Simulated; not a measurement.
The parent structure is SnO2 in the rutile structure (space group P4_2/mnm, No. 136).

```
CELL_PARAMETERS angstrom
      4.76918     0.00000     0.00000
      0.00000     4.76918     0.00000
      0.00000     0.00000     3.21200
ATOMIC_POSITIONS crystal
  Sn 0.00000 0.00000 0.00000
  Sn 0.50000 0.50000 0.50000
  O  0.30627 0.30627 0.00000
  O  0.80627 0.19373 0.50000
  O  0.19373 0.80627 0.50000
  O  0.69373 0.69373 0.00000
```

Cartesian axes are those of the cell as printed.

Computed with plane-wave PAW DFT at the PBEsol level (unnamed code 420 eV), no spin-orbit coupling.

Perturbation: every lattice vector is stretched by 1.80 %, atoms relaxed at fixed cell.

Q: Predict the stress tensor and what it implies for the stiffness.

A: Stress of the strained cell less that of the base (GPa, compression positive):
```
  -8.23    0.00    0.00
   0.00   -8.23    0.00
   0.00    0.00  -10.96
```

Then B = −ΔP/(ΔV/V₀) with ΔV/V₀ = 0.0550 gives secant stiffness values (nonlinear terms included at this strain): B (at held cell shape, above the free-shape value) ≈ 166 GPa.

As a check, the harmonic strain energy −½ V₀ Δσ:ε is 19 meV/atom; the computed energy rise is 20 meV/atom.

No phonon test of stability was made.
